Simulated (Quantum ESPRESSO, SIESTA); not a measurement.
TiN (Fm-3m, 2 atoms in the cell) computed with different codes at matched settings

Self-consistent single point.

```yaml
crystal:
  lattice:
    - [0.00000, 2.14141, 2.14141]
    - [2.14141, 0.00000, 2.14141]
    - [2.14141, 2.14141, 0.00000]
  atoms:
    - { symbol: Ti, position: [0.00000, 0.00000, 0.00000] }
    - { symbol: N, position: [0.50000, 0.50000, 0.50000] }
```

Shared settings, as Quantum ESPRESSO writes them: occupations = smearing; smearing = fd; degauss = 0.0036749 Ry; K_POINTS = automatic 17 17 17 0 0 0. Potentials and cutoffs stand in the table.

```csv
code,model,pressure (GPa),cutoff
Quantum ESPRESSO,"PBE+U, SSSP 1.1.2 efficiency (PBE) pseudopotentials",-0.81,50 Ry
SIESTA,"GGA PBE+U, numerical atomic orbitals DZP, PseudoDojo PBE standard norm-conserving potentials (rewritten from UPF to PSML)",4.84,grid 300 Ry
```

Hubbard term: ortho-atomic; U Ti-3d 4 eV.

On Quantum ESPRESSO's run: spin polarisation is off; with an odd number of electrons in the cell that forces a metal, and a magnetic state may lie lower. The U value is a test value, and with U on an open shell several self-consistent states can exist.

The spread over the programs that give each value: pressure within 5.65 GPa.

SIESTA uses small atom-centred bases, whose incompleteness enters pressures, forces and empty levels differently from a plane-wave cutoff. The same U acts on different projectors in each program, which moves gaps, moments and pressures.

The starting cell comes from a database of computed structures (which also holds hypothetical and non-ambient phases and stackings), without a prior relaxation at this level. Its lattice was rescaled by a random factor within 2.5 % of one.

Left out of this page: unnamed code (on a method kept out of this collection); GPAW, Elk and FLEUR (not drawn, or without a comparable value).
